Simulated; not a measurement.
# Response to strain in Mg2Sn

Take Mg$_{2}$Sn (space group Fm-3m, No. 225; a = 6.818 Å; relaxed with 0.1 eV smearing) as the base. Axes: x, y, z lie along the cube axes.

Strains are applied to the cell and any free atomic positions relax; under biaxial strain the out-of-plane vector relaxes too; under stress the whole cell relaxes.

Levels (PAW): PBE (420 eV, no spin-orbit coupling); PBEsol (420 eV, no spin-orbit coupling).

The base cell above is that of PBE; each level relaxes its own structures.

Notes on the quantities. energy relative to the base: free energy F.

```tsv
case	energy relative to the base, PBE	energy relative to the base, PBEsol
biaxial strain −3.56 %, plane normal [001], relaxed out of plane	+18 meV/atom	+18 meV/atom
biaxial strain −1.11 %, plane normal [001], relaxed out of plane	+1.6 meV/atom	+1.7 meV/atom
biaxial strain +0.79 %, plane normal [001], relaxed out of plane	+0.8 meV/atom	+0.8 meV/atom
biaxial strain −1.95 %, plane normal [111], relaxed out of plane	+5.9 meV/atom	+6.1 meV/atom
biaxial strain −0.53 %, plane normal [111], relaxed out of plane	+0.4 meV/atom	+0.4 meV/atom
biaxial strain +2.64 %, plane normal [111], relaxed out of plane	+9.6 meV/atom	+9.9 meV/atom
biaxial strain +3.52 %, plane normal [111], relaxed out of plane	+17 meV/atom	+17 meV/atom
biaxial strain +4.98 %, plane normal [111], relaxed out of plane	+32 meV/atom	+33 meV/atom
uniaxial strain ε_zz = −0.19 %	0.0 meV/atom	0.0 meV/atom
uniaxial stress, 3 GPa tension along z	+13 meV/atom	+12 meV/atom
strain tensor (xx, yy, zz, yz, xz, xy) = (−0.96, +0.61, −0.24, −0.97, −0.21, +1.47) %	+3.6 meV/atom	+3.7 meV/atom
strain tensor (xx, yy, zz, yz, xz, xy) = (−0.43, +1.47, +0.23, −0.87, −0.17, −1.72) %	+4.6 meV/atom	+4.8 meV/atom
```

The two levels differ by at most about 1.4 meV/atom. They put the cases in the same order.

Stability under load was not tested beyond the relaxation.
